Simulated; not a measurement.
The reference is LiCl in the rock salt structure (space group Fm-3m, No. 225).

```
LiCl
1.0
    0.00000     2.57519     2.57519
    2.57519     0.00000     2.57519
    2.57519     2.57519     0.00000
Li Cl
1 1
Direct
  0.00000   0.00000   0.00000
  0.50000   0.50000   0.50000
```

Cartesian axes are those of the cell as printed.

Level of theory: PBE, PAW, 420 eV (without spin-orbit coupling).

For the base:

```
Quantity               Result
-------------  --------------
Electron mass  0.47 mₑ (at Γ)
Band gap              6.26 eV
```

The change: compressive biaxial strain of 2.50 % in the plane normal to [111], as in epitaxy on a mismatched substrate; the out-of-plane cell vector and the atoms relax.

What happens to the in-plane stress?

The mean in-plane stress (compression positive) is +2.0 GPa.

Predict the new electron mass.

The electron mass goes from 0.47 mₑ (at Γ) to 0.44 mₑ out of plane, 0.49 mₑ in plane (at Γ).

What does the calculation give for the band gap after the change?

The band gap increases by 0.13 eV (6.26 eV → 6.39 eV).

What does the calculation give for the valence-band top at Γ after the change?

The valence-band top at Γ (three highest levels, from the VBM) is 0.00, 0.00, -0.24 eV.

Masses are band curvatures over ±0.01 Å⁻¹ around the edge. Semilocal Kohn–Sham gaps tend to fall short of experiment. Stability against distortions was not tested.
